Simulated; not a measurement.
# ZrVF6: non-magnetic

Start from ZrVF6 (space group Fm-3m, No. 225; a = 8.161 Å; ferromagnetic).

Perturbation: the non-magnetic state is imposed and the cell is relaxed again.

Level of theory: PBEsol+U (U_eff on d states: V 3.25 eV), PAW, cutoff 420 eV, without spin-orbit coupling. Settings: 10×10×10 k-points, 0.05 eV Fermi–Dirac smearing, for the changed cell.

- Volume per atom: 16.19 Å³ (base 16.99 Å³)
- Lattice parameter a: 8.032 Å (base 8.161 Å)
- Space group (of the atoms, moments ignored): Fm-3m (No. 225) (base Fm-3m (No. 225))
- Shortest interatomic distance: 1.982 Å (base 2.007 Å)
- Energy relative to the base (σ→0): +0.46 eV/atom (to 0.01 eV only: unlike meshes or grids)
- Band gap: zero (base 2.91 eV)

Final structure:

```
CELL_PARAMETERS angstrom
      0.00000     4.01591     4.01591
      4.01591     0.00000     4.01591
      4.01591     4.01591     0.00000
ATOMIC_POSITIONS crystal
  Zr 0.00000 0.00000 0.00000
  V  0.50000 0.50000 0.50000
  F  0.74677 0.74677 0.25323
  F  0.25323 0.25323 0.74677
  F  0.25323 0.74677 0.74677
  F  0.74677 0.25323 0.25323
  F  0.74677 0.25323 0.74677
  F  0.25323 0.74677 0.25323
```

The magnetic state is the one reached from the starting moments; the real material's order can differ, and small cells can't hold many antiferromagnetic ones. Stability against distortions was not tested. Where the two band edges lie in opposite spin channels, the gap is a spin-flip gap. Spin-polarised in the final run: base; the other runs are not. The U values are a database's picks, fitted on other projectors than the ortho-atomic ones used here.
